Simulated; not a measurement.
Base system: MgTe in the wurtzite structure (space group P6_3mc, No. 186; a = 4.5609 Å, c = 7.4128 Å).

Levels (PAW, earlier PAW set): PBEsol (420 eV, without spin-orbit coupling); PBEsol+SOC (420 eV, with spin-orbit coupling).

The geometry is relaxed with PBEsol.

* **PBEsol valence-band top at Γ**: 0.00, -0.02, -0.02 eV
* **PBEsol lowest conduction level above the VBM at special points**: Γ 2.39 eV; M 3.08 eV; L 3.15 eV; A 3.41 eV
* **PBEsol width of the top valence band**: 1.40 eV

**Question.** Predict the valence-band top at Γ, lowest conduction level above the VBM at special points and width of the top valence band from PBEsol+SOC.

**Answer.** The valence-band top at Γ (three highest Kramers pairs, from the VBM) changes from 0.00, -0.02, -0.02 eV to 0.00, -0.01, -0.53 eV; the lowest conduction level above the VBM at special points goes from Γ 2.39 eV; M 3.08 eV; L 3.15 eV; A 3.41 eV to Γ 2.13 eV; M 2.81 eV; L 2.88 eV; A 3.14 eV; the width of the top valence band grows by 0.09 eV, from 1.40 eV to 1.49 eV.

Single points use the geometry relaxed with PBEsol. Differences between runs with and without spin-orbit coupling are approximate. Spin-orbit coupling, missing from the scalar runs, can matter with Te. The levels and masses belong to the bands next to the band gap. Stability against distortions was not tested.
